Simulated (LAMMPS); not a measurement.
Symmetric tilt boundaries about [1-10] in Pt (fcc) at 0 K, each the lowest of many starting structures.

Model: classical force field (static), pair style meam, file library.meam (library.meam-Pt); code LAMMPS.

```csv
rotation (°),energy,Σ,excess volume,plane
38.9,0.723 J/m²,9,0.18 Å,(114)
70.5,0.383 J/m²,3,0.19 Å,(112)
109,0.055 J/m²,3,0.01 Å,(111)
```

Caution: the potential MEAM library.meam-Pt is a first-neighbour MEAM set with a 4 Å cutoff, used here without a parameter file and away from the static properties it was fitted to.

Caution (row 38.9): the lowest energy was reached by under three starts, so a lower structure may have been missed.
